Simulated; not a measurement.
# What pressure 2.1 GPa does to Cd

Take Cd in the hcp (Mg type) structure (space group P6_3/mmc, No. 194; a = 3.016 Å, c = 5.819 Å) as the base.

The change: cell and atoms relaxed at a pressure of 2.1 GPa.

Computed with Kohn–Sham DFT with the PBE functional, run with PAW and 420 eV plane waves, no spin-orbit coupling. k-mesh 18×18×8 (Γ-centred); smearing 0.05 eV (Fermi–Dirac).

| quantity | base | changed | shift |
|---|---|---|---|
| volume per atom | 22.92 Å³ | 21.79 Å³ | -1.13 Å³ |
| density | 8.14 g/cm³ | 8.57 g/cm³ | +0.423 g/cm³ |
| c/a ratio | 1.929 | 1.836 | -0.093 |
| shortest interatomic distance | 3.016 Å | 3.015 Å | -0.001 Å |
| band gap | zero | zero | – |

The cell shape of Cd depends strongly on the k-mesh: on a coarser 12×12×6 mesh the base relaxes to a = 2.998 Å and c = 5.933 Å. The shift in the shortest distance is therefore too small to be resolved, and the fall in c/a is only rough.

Load acts through the strain it causes; cell and atoms are relaxed under it. Stability against distortions was not tested.
